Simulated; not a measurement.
A structure of fluorite-type NiSi2 (1 1 1) on wurtzite GaN (0 0 1) (film strained to the substrate, started from cuts of the bulks and a machine-learned relaxation; slabs Ga24N24 and Ni9Si18, which can lie off the formulas) off equilibrium:

```
CELL_PARAMETERS angstrom
      6.43695     0.00000     0.00265
      3.21848     5.57457    -0.02310
     -0.12294     0.11213    26.84255
ATOMIC_POSITIONS crystal
  Ga 0.33323 0.31190 0.03566
  Ga 0.81735 0.34137 0.03586
  Ga 0.29132 0.82838 0.04121
  Ga 0.81619 0.82691 0.04216
  Ga 0.15886 0.16062 0.14110
  Ga 0.65957 0.16139 0.14113
  Ga 0.16143 0.65587 0.14145
  Ga 0.65881 0.65832 0.14144
  N  0.32687 0.32467 0.11808
  N  0.82567 0.32710 0.11823
  N  0.32454 0.82555 0.11916
  N  0.82602 0.82556 0.11921
  N  0.16166 0.15955 0.21461
  N  0.66171 0.15972 0.21459
  N  0.16175 0.65909 0.21480
  N  0.66116 0.65960 0.21478
  Ga 0.32904 0.32584 0.23851
  Ga 0.82892 0.32612 0.23846
  Ga 0.32839 0.82655 0.23868
  Ga 0.82858 0.82637 0.23844
  Ga 0.16332 0.16200 0.33545
  Ga 0.66380 0.16137 0.33547
  Ga 0.16265 0.66146 0.33548
  Ga 0.66416 0.66103 0.33555
  N  0.33004 0.32779 0.31159
  N  0.82994 0.32775 0.31154
  N  0.32975 0.82773 0.31182
  N  0.82946 0.82797 0.31153
  N  0.16417 0.16575 0.40869
  N  0.66537 0.16388 0.40875
  N  0.16220 0.66457 0.40876
  N  0.66636 0.66308 0.40891
  Ga 0.33314 0.33140 0.43221
  Ga 0.83150 0.33019 0.43269
  Ga 0.33133 0.83113 0.43081
  Ga 0.82965 0.83317 0.43322
  Ga 0.16974 0.16843 0.52700
  Ga 0.66404 0.17492 0.53514
  Ga 0.16242 0.67314 0.52761
  Ga 0.66483 0.66746 0.52850
  N  0.33597 0.33618 0.50523
  N  0.83273 0.33260 0.50634
  N  0.33149 0.83506 0.50312
  N  0.82545 0.84270 0.50710
  N  0.21931 0.15231 0.59721
  N  0.61862 0.23843 0.61363
  N  0.18079 0.67722 0.59850
  N  0.62557 0.68111 0.59899
  Ni 0.71204 0.14160 0.68787
  Ni 0.05592 0.43167 0.68581
  Ni 0.40779 0.77091 0.69412
  Ni 0.38670 0.47708 0.81320
  Ni 0.71720 0.81264 0.80451
  Ni 0.04586 0.15909 0.81332
  Ni 0.05611 0.82615 0.92375
  Ni 0.42305 0.15359 0.93012
  Ni 0.75083 0.49931 0.93048
  Si 0.32197 0.84944 0.61576
  Si 0.29708 0.36797 0.62073
  Si 0.70315 0.46427 0.64463
  Si 0.37580 0.46346 0.72444
  Si 0.73722 0.79661 0.71707
  Si 0.05987 0.11617 0.72305
  Si 0.72038 0.14621 0.77319
  Si 0.05151 0.47378 0.77150
  Si 0.37824 0.81430 0.77815
  Si 0.05243 0.81550 0.83940
  Si 0.39064 0.14565 0.84211
  Si 0.71754 0.48870 0.84257
  Si 0.41176 0.49067 0.90095
  Si 0.72964 0.82394 0.89125
  Si 0.07805 0.15692 0.90054
  Si 0.74882 0.15687 0.96080
  Si 0.08033 0.49392 0.96075
  Si 0.39341 0.82597 0.95598
```

Method: PBE (plane waves to 420 eV, PAW). No spin–orbit coupling; the runs are not spin-polarised. Its k-point mesh 5×5×1, Fermi–Dirac width 0.05 eV.

**Question.** What forces act on the atoms (eV/Å, in the order given), and what is the pressure?

**Answer.** 
```csv
atom,Fx,Fy,Fz
Ga1,0.214,-0.047,1.204
Ga2,0.284,0.079,1.185
Ga3,-0.123,0.018,1.506
Ga4,0.000,-0.047,0.517
Ga5,0.023,0.039,-0.111
Ga6,-0.036,-0.139,-0.077
Ga7,-0.191,0.079,-0.028
Ga8,0.143,0.054,-0.070
N9,-0.075,-0.114,-0.900
N10,-0.045,0.061,-0.913
N11,-0.004,0.049,-1.103
N12,0.017,0.019,-0.649
N13,-0.020,-0.004,0.053
N14,0.012,0.021,0.074
N15,0.026,-0.020,0.070
N16,-0.022,0.010,0.077
Ga17,0.026,0.024,-0.099
Ga18,-0.030,0.029,-0.091
Ga19,0.003,-0.028,-0.142
Ga20,-0.016,0.015,-0.150
Ga21,-0.002,0.044,-0.048
Ga22,0.007,-0.008,-0.023
Ga23,-0.039,-0.008,-0.056
Ga24,0.043,-0.014,-0.062
N25,0.004,0.009,0.103
N26,0.004,0.015,0.096
N27,0.007,0.014,0.127
N28,0.004,0.015,0.076
N29,0.004,0.026,-0.069
N30,-0.017,0.034,-0.159
N31,0.002,0.003,-0.057
N32,-0.007,0.012,-0.059
Ga33,0.104,-0.050,0.008
Ga34,-0.085,-0.061,0.076
Ga35,0.003,0.016,0.095
Ga36,-0.007,0.150,0.083
Ga37,-0.174,0.090,-0.724
Ga38,0.107,-0.210,0.058
Ga39,-0.171,0.054,-0.371
Ga40,0.172,0.016,0.028
N41,0.061,0.075,0.192
N42,0.009,-0.085,0.111
N43,0.032,0.095,0.171
N44,0.002,0.081,0.004
N45,-0.105,0.038,0.383
N46,0.198,0.710,0.749
N47,0.063,-0.449,0.345
N48,0.132,-0.103,-0.294
Ni49,0.075,-0.443,-0.114
Ni50,-0.255,0.471,1.112
Ni51,-0.391,0.414,1.903
Ni52,-0.090,-0.004,-0.546
Ni53,0.286,0.118,0.143
Ni54,-0.008,-0.423,-0.622
Ni55,0.620,-0.079,-0.040
Ni56,-0.627,-0.036,-0.485
Ni57,-0.644,-0.200,-0.555
Si58,-0.144,-0.084,-0.375
Si59,1.079,0.278,-0.484
Si60,-0.156,-0.095,-1.280
Si61,0.108,0.005,-0.976
Si62,-0.282,-0.142,-0.258
Si63,0.092,-0.179,-0.762
Si64,-0.143,-0.093,0.440
Si65,-0.235,0.002,0.791
Si66,0.186,-0.170,0.284
Si67,0.004,0.004,-0.153
Si68,0.110,0.062,-0.082
Si69,0.263,-0.039,-0.046
Si70,-0.342,-0.056,-0.045
Si71,0.083,-0.083,0.639
Si72,-0.267,0.234,0.011
Si73,-0.108,-0.252,0.196
Si74,-0.102,0.221,0.164
Si75,0.351,-0.035,-0.001
```

Pressure: 1.06 GPa.
